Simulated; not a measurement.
Response to strain in GaCuSe2

Start from GaCuSe2 in the chalcopyrite structure (space group I-42d, No. 122).

```
GaCuSe2
1.0
   -2.83601     2.83601     5.63158
    2.83601    -2.83601     5.63158
    2.83601     2.83601    -5.63158
Cu Ga Se
2 2 4
Direct
  0.75000   0.25000   0.50000
  0.00000   0.00000   0.00000
  0.25000   0.75000   0.50000
  0.50000   0.50000   0.00000
  0.11877   0.12500   0.49377
  0.63123   0.62500   0.50623
  0.37500   0.88123   0.00623
  0.87500   0.36877   0.99377
```

Cartesian axes are those of the cell as printed.

Strains are applied to the cell and any free atomic positions relax.

Levels (PAW, earlier PAW set): PBE (420 eV, without spin-orbit coupling); r2SCAN (500 eV, spin-orbit coupling left out).

The base cell above is that of PBE; each level relaxes its own structures.

Notes on the quantities. energy relative to the base: free energy F.

| case | energy relative to the base, PBE | energy relative to the base, r2SCAN |
|---|---|---|
| isotropic strain −1.27 % | +6.5 meV/atom | [?] |
| tensor shear ε_yz = +2.88 % | +9.2 meV/atom | [?] |
| tensor shear ε_xy = +1.89 % | +4.0 meV/atom | +4.3 meV/atom |

**Question.** What belongs in the blanks?

**Answer.** 
- isotropic strain −1.27 %, energy relative to the base, r2SCAN: +7.2 meV/atom
- tensor shear ε_yz = +2.88 %, energy relative to the base, r2SCAN: +10 meV/atom

PBE lies below r2SCAN in every row, by 0.3 meV/atom to 0.8 meV/atom. They put the cases in the same order.

Stability against distortions was not tested. All final runs are without spin polarisation.
